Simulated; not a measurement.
## HfO2 (space group P4_2/nmc, No. 137)

HfO$_{2}$ has the tetragonal space group P4₂/nmc, origin choice 1 (No. 137), Pearson symbol tP6. Lattice parameters: a = 3.568 Å, b = 3.568 Å, c = 5.167 Å, α = 90.00°, β = 90.00°, γ = 90.00°. Hf on 2a is coordinated by 4 O at 2.062 Å and 4 O at 2.363 Å. O on 4d is coordinated by 2 Hf at 2.062 Å and 2 Hf at 2.363 Å (tetrahedral). (Neighbours: up to the widest gap in distance over summed covalent radii, below 1.35, at either atom; cation-cation and far metal-metal contacts left out.)

Calculations: PBEsol/PAW, scalar-relativistic without spin-orbit coupling, earlier PAW set. Settings: 9×9×7 k-points, 0.05 eV Fermi–Dirac smearing.

```json
{
 "volume_per_atom": "10.96 Å³",
 "density": "10.63 g/cm³",
 "band_gap": "4.57 eV, indirect, A → Γ",
 "Electron mass (principal values)": "0.79, 0.80, 0.94 mₑ",
 "total_energy": "-5575.310 eV/atom (σ→0; compares only within this code and set-up)"
}
```

With Hf present, leaving out spin-orbit coupling can change the band edges. Masses are band curvatures over ±0.01 Å⁻¹ around the edge. Stability against distortions was not tested. This is not the structure that HfO2 has at room temperature and ambient pressure.
